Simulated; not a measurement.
AlN (wurtzite), cut as (11-20) film, 4 layers, bare; geometry relaxed with PBE. The relaxation kept the symmetry of its start, so a lower minimum of less symmetry isn't excluded. The in-plane lattice is held at the bulk value. The smallest surface cell admits no reconstruction. With PBE the gap on the k-mesh of the run is 2.76 eV. k-points: Γ-centred 5×5×1 mesh; occupations: Fermi-Dirac, 0.020 eV; spin polarisation not allowed. Scalar-relativistic, no spin-orbit coupling.

Task: What gap does the program with HSE06 give on the same geometry and mesh?

Result: 3.98 eV, wider by 1.21 eV.
